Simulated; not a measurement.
Unnamed-code run on KCrF3 (P4mm, 5 atoms in the cell): self-consistent single point.

Method of the run: LDA (PW92)+U, default PAW files made with PBE (plane waves; the unnamed code).

```xyz
5
Lattice="4.1059 0.0000 0.0000 0.0000 4.1059 0.0000 0.0000 0.0000 4.6144" Properties=species:S:1:pos:R:3 pbc="T T T"
K      2.0529     2.0529     2.3572
Cr     0.0000     0.0000     0.0000
F      0.0000     0.0000     2.3072
F      0.0000     2.0529     0.0000
F      2.0529     0.0000     0.0000
```
Moments meant for the start (each program seeds them in its own way; μB, in the order of the atoms K Cr F F F): 0.0 3.0 0.0 0.0 0.0.

Reference input (self-consistent single point, DFT, LDA (PW92)+U, plane waves, default PAW files made with PBE): basis.ecutwfc = 30.9 Ry; kpoints.mp_grid.grid = 6 6 6; hamiltonian.xc = lda; hamiltonian.pseudopotentials = {kind: paw} (the program's default PAW files); hamiltonian.hubbard.sites = [{species: Cr, l: d, u_eff: 3.7}] eV; hamiltonian.hubbard.projectors = ortho-atomic; magnetization.spin_polarized = true; scf.occupations.method = fermi_dirac; scf.occupations.width = 0.0007 Ry. This run's input differs from it in these lines:

Unnamed-code input:
```diff
@@ -14,3 +14,3 @@
 kpoints:
-  mp_grid: { grid: [6, 6, 6] }
+  mp_grid: { grid: [7, 7, 6] }
 hamiltonian:
```

Log, with long lists cut:

```
SCF iter   1: F=—  HF=-7208.977114 eV  |F-HF|=—  |Δ(HF+E_count)|=         —  Δρ=1.45e-1 (↑1.45e-1 ↓1.04e-1)  dr2=3.90e1  dr2_m=1.14e0  M=4.000 μB ∫|m|=4.265 μB  β_m=1.00  ethr=3.10e-3  ⟨swp⟩=6.7  Hψ=10102  notcnv=0
all-band conjugate gradients solve this SCF's bands
preconditioner: auto → Resta (q_TF=auto, 2.481 Å⁻¹)
spin=Collinear: Resta preconditioning applied to the charge; magnetization (m = ρ↑ − ρ↓) channel mixes plain (no charge-response kernel on spin).
   [... lines left out ...]
iter 14 met the thresholds in force, and the SCF goes on: an eigenvalue changes by 0.18 meV, over its tolerance of 0.06 meV (output.eigenvalues, Limitations)
SCF iter  14: F=-7202.653678 eV  HF=-7202.653678 eV  |F-HF|=1.56e-10  |Δ(HF+E_count)|=   5.32e-8  Δρ=2.10e-6 (↑2.10e-6 ↓1.53e-6)  dr2=1.01e-8  dr2_m=2.34e-10  M=4.000 μB ∫|m|=4.053 μB  β_m=0.89  ethr=2.27e-10  ⟨swp⟩=2.0  Hψ=7655  notcnv=0
SCF iter  15: F=-7202.653678 eV  HF=-7202.653678 eV  |F-HF|=1.62e-10  |Δ(HF+E_count)|=   2.44e-9  Δρ=6.38e-7 (↑6.38e-7 ↓4.19e-7)  dr2=1.10e-9  dr2_m=2.73e-11  M=4.000 μB ∫|m|=4.053 μB  ethr=2.29e-11  ⟨swp⟩=1.4  Hψ=5751  notcnv=0
SCF 1 converged in 15 iterations: F = -7202.653678 eV  dr2 = 1.10e-9
Crystal: 5 atoms, lattice volume = 77.792 Å³
Symmetry: 4 space group operations
k-points: 64 of 294 (time reversal used)
Initial density: read from a saved state, or passed on in memory by an earlier SCF of this step, an earlier step, the calling program or the single point that …
Starting moments: Σ|m| = 3 μB on 1 of 5 sites; this step starts from the density that it was given
Initial wavefunctions: those read from a saved state, or passed on in memory by an earlier step or the calling program
iter 1 solved again at ethr=2.50e-12 eV; its pass at ethr=2.27e-6 eV (dr2=1.10e-9 eV) is discarded
   [... lines left out ...]
preconditioner: auto → Resta (q_TF=auto, 2.481 Å⁻¹)
spin=Collinear: Resta preconditioning applied to the charge; magnetization (m = ρ↑ − ρ↓) channel mixes plain (no charge-response kernel on spin).
Absolute magnetization: 4.0579 μB (∫|ρ↑−ρ↓|, with the PAW one-centre terms)
Free energy (F): -7202.653678 eV
Fermi energy:    6.359095 eV
   [... lines left out ...]
--- Stress (GPa, compression-positive) ---
       -8.296713       0.000000      -0.000000
        0.000000      -8.296713       0.000000
       -0.000000       0.000000      -5.796269
  P = ⅓ Tr σ = -7.4632 GPa (-74.632 kbar)
  The stress holds the Pulay correction. Without it, at fixed plane waves, as pw.x and ABINIT print it: P = -8.1453 GPa
Occupation matrices written to occupation_matrices
```

The run converged in 18 iterations. 

The starting cell comes from a database of computed structures (which also holds hypothetical and non-ambient phases and stackings), without a prior relaxation at this level. Its lattice was rescaled by up to half a per cent. One atom was moved a little off its site on purpose. With one magnetic atom in the cell only a parallel order is possible. With U or open f shells several self-consistent states can exist. With a pressure of about -7 GPa the cell is away from its equilibrium volume at this level. The unnamed code's pressure includes its estimate of the finite-basis (Pulay) stress. Without the estimate this run gives -8.15 GPa.

These are the values that this program gave, and no reference: magnets with a U can end in a higher state.

Cost on one core of a shared machine: roughly 40 s.
